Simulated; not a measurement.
How far PBE and r2SCAN part for C, biaxial strain +1.13 %, plane normal [111], relaxed out of plane

The parent structure is C in the diamond structure (space group Fd-3m, No. 227; a = 3.5716 Å). Axes: x, y, z lie along the cube axes.

(Cell as relaxed with PBE.)

Levels (PAW, earlier PAW set): PBE (420 eV, no spin-orbit coupling); r2SCAN (500 eV, no spin-orbit coupling).

Each level relaxes its own structure.

| base | PBE | r2SCAN |
|---|---|---|
| volume per atom | 5.70 Å³ | 5.64 Å³ |
| lattice parameter a | 3.572 Å | 3.560 Å |
| band gap | 4.13 eV | 4.36 eV |

It is then changed as follows: biaxial strain +1.13 %, plane normal [111], relaxed out of plane (Cartesian); in-plane vectors clamped, the third vector and the atoms free.

| quantity | PBE | r2SCAN |
|---|---|---|
| pressure (mean of the normal stresses, compression positive) | -8.79 GPa | (withheld) |
| shortest interatomic distance | 1.546 Å | (withheld) |
| band gap | 4.07 eV | (withheld) |
| ratio −ε⊥/ε∥ | 0.10 | (withheld) |

What does r2SCAN give?


- pressure (mean of the normal stresses, compression positive), r2SCAN: -9.18 GPa
- shortest interatomic distance, r2SCAN: 1.541 Å
- band gap, r2SCAN: 4.30 eV
- ratio −ε⊥/ε∥, r2SCAN: 0.09

PBE's pressure lies 0.39 GPa above r2SCAN's; PBE's shortest interatomic distance lies 0.005 Å above r2SCAN's (0.3 %); PBE's band gap lies 0.237 eV below r2SCAN's. Neither level is exact; r2SCAN is the comparison here, not a measurement.

No phonon test of stability was made.
